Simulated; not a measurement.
CsCl-type TlI (high-temperature phase), treated with PBE-D4 (PAW).

Settings: plane-wave cutoff 500 eV, scalar-relativistic PAW data made under PBE.

Computed at the level's own relaxed cell.

Question: Give the computed equilibrium volume per atom and lattice parameter a.

Answer: 
equilibrium volume per atom: 38.48 Å³/atom
lattice parameter a: 4.254 Å

Note: a distance lies near a switch of the dispersion term, which can move the cell.

Spin–orbit coupling is not included; it can shift volumes and moduli of such heavy elements.

The computed numbers hold no vibrational or temperature effects.

It cost very roughly 21 core-seconds of CPU time.
